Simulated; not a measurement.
Seebeck coefficient (μV/K, mean over directions) of p-type BeSe (F-43m) against carrier density, the program with r2SCAN with spin-orbit coupling, rigid bands. Computed gap 2.98 eV; densities at which minority carriers matter at this gap, or further valleys turn the trend, are left out. Conductivity mass 0.59 mₑ (harmonic mean over directions), N_v = 2.3e19 cm⁻³ at 300 K.

```
hole density  300 K  500 K
------------  -----  -----
1e16 cm⁻³       886    963
1e17 cm⁻³       688    764
1e18 cm⁻³       490    ___
3e18 cm⁻³       ___    472
1e19 cm⁻³       295    369
3e19 cm⁻³       208    279
1e20 cm⁻³       127    ___
3e20 cm⁻³        75    120
1e21 cm⁻³        43     70
```

Task: Complete the blanks.

Result: 
- 1e18 cm⁻³, 500 K: 566
- 3e18 cm⁻³, 300 K: 396
- 1e20 cm⁻³, 500 K: 187

Rigid bands with a gap fixed in temperature, one relaxation time for all states, no polarons or phonon drag, and whether or not such doping can be reached.
